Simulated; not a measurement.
## Carrier properties of K$_{2}$Se (Fm-3m)

Given:

```yaml
crystal:
  lattice:
    - [0.00000, 3.80493, 3.80493]
    - [3.80493, 0.00000, 3.80493]
    - [3.80493, 3.80493, 0.00000]
  atoms:
    - { symbol: K, position: [0.25000, 0.25000, 0.25000] }
    - { symbol: K, position: [0.75000, 0.75000, 0.75000] }
    - { symbol: Se, position: [0.00000, 0.00000, 0.00000] }
```

These are PBEsol, rigid bands (plane waves, PAW, scalar-relativistic) values and carry that method's errors. Geometry: cell and atoms relaxed with PBEsol.

```yaml
band_gap: 2.11 eV
electron conductivity mass (300 K, dilute): 0.33 mₑ
effective density of states N_c (300 K): 4.6e18 cm⁻³
density_of_states_mass_electrons: 0.32 mₑ
Seebeck coefficient, n-type 1e19 cm⁻³, 300 K: -163 μV/K
best n-type power factor at 300 K for τ = 10 fs (best axis; densities from 1e16 to 1e21 cm⁻³ tried, whether or not they can be reached): 2.3 μW/(cm·K²) at 1e19 cm⁻³
```

Rigid bands; masses and Seebeck coefficients take one relaxation time τ for all states and one kind of carrier; polarons and phonon drag are left out. Spin-orbit coupling is left out.

Formula and space group known from diffraction (Crystallography Open Database), not checked to be the room-temperature form: K2Se (Fm-3m).
